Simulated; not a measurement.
We look at the surface energy of the MgB2(0001) slab, the mean of its two faces, with the listed reservoirs for the atoms in excess. Reaction: 2 B (R-3m) + 4 MgB2 (P6/mmm) → cell A.

Cell A: a slab of MgB2 (P6/mmm) cut along (0001), 14 atoms, hexagonal cell of 3.08 Å (8.2 Å²), symmetry P6/mmm within 0.02 Å, 14.1 Å thick under 16 Å of vacuum, in-plane vectors held at the crystal's; planes from bottom to top: B2 | Mg | B2 | Mg | B2 | Mg | B2 | Mg | B2; all atoms within 0.5 Å of the crystal's sites, in a cell too small to show a reconstruction; spin state with PBE: run without spin, k-point mesh 11×11×1.
```xyz
14
Lattice="3.0775 0.0000 0.0000 -1.5387 2.6652 0.0000 0.0000 0.0000 30.0653" Properties=species:S:1:pos:R:3 pbc="T T T"
B      1.5387     0.8884     7.9957
B      0.0000     1.7768     7.9957
Mg     0.0000     0.0000     9.7213
B      1.5387     0.8884    11.5143
B      0.0000     1.7768    11.5143
Mg     0.0000     0.0000    13.2827
B      1.5387     0.8884    15.0327
B      0.0000     1.7768    15.0327
Mg     0.0000     0.0000    16.7826
B      1.5387     0.8884    18.5510
B      0.0000     1.7768    18.5510
Mg     0.0000     0.0000    20.3440
B      1.5387     0.8884    22.0696
B      0.0000     1.7768    22.0696
```

Reference: B (R-3m), 12 atoms in the cell, k-point mesh 8×8×8 on the run's own vectors. Conventional cell: a = 4.8986 Å, b = 4.8986 Å, c = 12.5463 Å, α = 90.00°, β = 90.00°, γ = 120.00°.

Reference: MgB2 (P6/mmm), 3 atoms in the cell, the relaxed perfect crystal repeated, atoms not moved again, k-point mesh 11×11×8 on the run's own vectors.

Plane-wave PAW calculations with the program, its default PAW set, cutoff 500 eV. The structures are at rest with PBE, within the held lattices; other levels are single points on them. Neutral cells; Fermi-Dirac smearing of at most 0.05 eV in the solids, energies taken to zero width. The lattices are those relaxed with PBE, so at other levels the solids can be strained. A dispersion term (D3(BJ), or D4 for r2SCAN) was computed beside these levels and is taken off wherever the name lacks it. The PAW files were made for PBE and serve at the other functionals too. Space groups of crystals are read within 0.01 Å. Static lattices, no vibrational contributions. No structure search was made; lower ones may exist. No correction for cell size.

Problem. Predict the value from r2SCAN.

Solution. 2.84 J/m², for 2 B (R-3m) + 4 MgB2 (P6/mmm) → cell A.
